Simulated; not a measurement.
LaFePO: response to strain

Take LaFePO (space group P4/nmm, No. 129; a = 3.883 Å, c = 8.375 Å; non-magnetic; a cell from a computed database, its experimental status unchecked) as the base. Axes: x, y, z lie along a, b, c of the conventional cell.

Strains are applied to the cell and any free atomic positions relax; under biaxial strain the out-of-plane vector relaxes too; under stress the whole cell relaxes.

Computed with PBEsol, PAW, 420 eV (without spin-orbit coupling).

Notes on the quantities. energy relative to the base: free energy F; pressure: mean of the normal stresses, compression positive.

```json
[
 {"variant": "base", "energy relative to the base": "0 meV/atom", "volume per atom": "15.78 Å³", "pressure": "0.0 GPa"},
 {"variant": "biaxial strain +4.19 %, plane normal [001], relaxed out of plane", "energy relative to the base": "–", "volume per atom": "16.42 Å³", "pressure": "-6.2 GPa"},
 {"variant": "isotropic strain +0.47 %", "energy relative to the base": "+1.1 meV/atom", "volume per atom": "16.00 Å³", "pressure": "-1.6 GPa"},
 {"variant": "uniaxial stress, 1 GPa compression along z", "energy relative to the base": "+0.5 meV/atom", "volume per atom": "15.70 Å³", "pressure": "–"},
 {"variant": "tensor shear ε_xz = −0.66 %", "energy relative to the base": "+0.4 meV/atom", "volume per atom": "15.78 Å³", "pressure": "0.0 GPa"}
]
```

Without a gap, meshes like the base's 12×12×6 leave anisotropic stresses uncertain by several tenths of a GPa, and small strain energies with them. Beyond what the load breaks, stability against distortions was not tested. Seeded moments were not kept for the base. No Hubbard U is applied and the magnetic state is the run's own (LaFePO not spin-polarised; LaFePO non-magnetic); small cells can't hold the antiferromagnetic order that many such compounds have, so gaps and moments can be off. The final runs are not spin-polarised.
